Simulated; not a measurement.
The parent structure is CdS in the wurtzite structure (space group P6_3mc, No. 186; a = 4.196 Å, c = 6.830 Å). Axes: x lies along a and z along c of the hexagonal cell.

The values are results of PBE (PAW; 420 eV plane waves; no spin-orbit coupling), not measurements.

Strains are applied to the cell and any free atomic positions relax; under biaxial strain the out-of-plane vector relaxes too.

One change was made to it. Results:

| quantity | base | after |
|---|---|---|
| valence-band top at Γ (three highest levels, from the VBM) | 0.00, 0.00, -0.04 eV | 0.00, -0.01, -0.06 eV |
| electron mass | 0.12 mₑ along c, 0.13 mₑ across (at Γ) | 0.12 mₑ along z, 0.13 mₑ across (at Γ) |
| band gap | 1.11 eV | 1.10 eV |
| pressure (mean of the normal stresses, compression positive) | 0.00 GPa | 0.00 GPa |

Question: Which change produced these results?
A. isotropic strain +1.37 %
B. tensor shear ε_xz = −0.80 %
C. biaxial strain −3.18 %, plane normal [001], relaxed out of plane
D. isotropic strain +2.15 %

Answer: B, tensor shear ε_xz = −0.80 %. For comparison, the band gap in the other runs: biaxial strain −3.18 %, plane normal [001], relaxed out of plane gives 1.04 eV; isotropic strain +2.15 % gives 0.96 eV; isotropic strain +1.37 % gives 1.01 eV.

Effective masses come from finite differences of ±0.01 Å⁻¹. Stability against distortions was not tested.
